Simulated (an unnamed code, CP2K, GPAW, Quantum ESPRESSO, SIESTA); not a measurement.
**MgCd2 (Cmcm, 6 atoms in the cell) computed with different codes at matched settings**

Self-consistent single point.

```xyz
6
Lattice="1.5938 -7.8688 0.0000 1.5938 7.8688 0.0000 0.0000 0.0000 5.1184" Properties=species:S:1:pos:R:3 pbc="T T T"
Mg     1.5938     3.4582     1.2796
Mg     1.5938    -3.4582     3.8388
Cd     1.5938    -1.8235     1.2796
Cd     1.5938     1.8235     3.8388
Cd     1.5938    -7.0204     1.2796
Cd     1.5938     7.0204     3.8388
```

Shared settings, as the unnamed code writes them: kpoints.mp_grid.grid = 5 5 3; scf.occupations.method = fermi_dirac; scf.occupations.width = 0.0037 Ry. Potentials and cutoffs stand in the table.

```csv
code,model,pressure (GPa),largest force (eV/Å),cutoff
GPAW,"LDA (Perdew-Wang 92), GPAW PAW datasets LDA (gpaw-data 1.0.1)",-3.84,0.082,850 eV
CP2K,"LDA (Pade form), GPW, DZVP-MOLOPT-SR-GTH basis, GTH-PADE potentials (GTH_POTENTIALS)",-2.31,0.214,grid 1000 Ry
unnamed code,"LDA (PW92), PAW files made with PBE",-3.56,0.071,30.9 Ry
SIESTA,"LDA PW92, numerical atomic orbitals DZP, PseudoDojo LDA standard norm-conserving potentials (rewritten from UPF to PSML)",-3.22,0.446,grid 350 Ry
Quantum ESPRESSO,"LDA (PZ), GBRV 1.5 ultrasoft (LDA) pseudopotentials",-3.78,0.065,40 Ry
```

Size of the force on each atom (eV/Å): Sizes of forces hide their directions.

| code | Mg1 | Mg2 | Cd3 | Cd4 | Cd5 | Cd6 |
|---|---|---|---|---|---|---|
| GPAW | 0.058 | 0.058 | 0.076 | 0.076 | 0.082 | 0.082 |
| CP2K | 0.214 | 0.214 | 0.101 | 0.101 | 0.073 | 0.073 |
| unnamed code | 0.055 | 0.055 | 0.070 | 0.070 | 0.071 | 0.071 |
| SIESTA | 0.111 | 0.111 | 0.446 | 0.446 | 0.231 | 0.231 |
| Quantum ESPRESSO | 0.053 | 0.053 | 0.052 | 0.052 | 0.065 | 0.065 |

The spread over the programs that give each value: pressure within 1.53 GPa; largest force within 0.381 eV/Å.

CP2K and SIESTA use small atom-centred bases, whose incompleteness enters pressures, forces and empty levels differently from a plane-wave cutoff. The unnamed code's pressure is given at a fixed set of plane waves, as the other plane-wave codes print theirs. The same LDA comes in different parametrisations, which differ slightly. In the pressure, CP2K (by 1.46) lies more than 1 GPa from the median of the plane-wave programs. In the force vectors, CP2K (by 0.159) and SIESTA (by 0.377) lie more than 0.08 eV/Å from the median of the plane-wave programs.

The shared mesh is coarse (it stands for a supercell whose shortest vector is 15 Å), so the values are not converged in it.

The starting cell comes from a database of computed structures (which also holds hypothetical and non-ambient phases and stackings), without a prior relaxation at this level.

Left out of this page: Elk and FLEUR (not drawn, or without a comparable value).

Keys are those of the unnamed code.
